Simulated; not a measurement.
A stack in vacuum: Sb-slab (2×2, three bilayers thick) on MoSe2 (√7×√7), started at parallel, no shift (MoSe2 trigonal-prismatic (1H); layers strained to one cell); the local minimum reached from a spacing of 2.9 Å, and another start can end elsewhere.

All values below come from PBE+D3(BJ) (plane waves to 420 eV, PAW). No spin–orbit coupling; the runs are not spin-polarised; with elements this heavy it can move edges by tenths of an eV. Its k-point mesh 5×5×1, Fermi–Dirac width 0.05 eV. On this mesh the stack has a small gap of 0.13 eV, and the Fermi level, from which barriers and work functions are counted, is only loosely fixed within it. A dipole correction is on.

Question: Predict its spacing, binding and band alignment.

Answer: The gap between facing atomic planes comes out as 3.05 Å and the step of the vacuum level across the stack (top less bottom) comes out as +0.07 eV. The in-plane strain of Sb-slab against the same thin slab relaxed alone is +2.5 % and the interaction energy of the frozen layers comes out as -25.8 meV/Å². The interaction energy without the D3 term at this geometry is +3.9 meV/Å² and the work functions of the lower and upper faces is 4.15 and 4.22 eV. The electron and hole barriers of MoSe2, by shifting the isolated sheet's edges rigidly with the potential inside it comes out as 0.41 and 1.14 eV and the work function of the free Sb-slab face is 4.33 eV. The electron barrier by the Schottky–Mott rule, from the layers frozen as in the stack comes out as 0.60 eV.
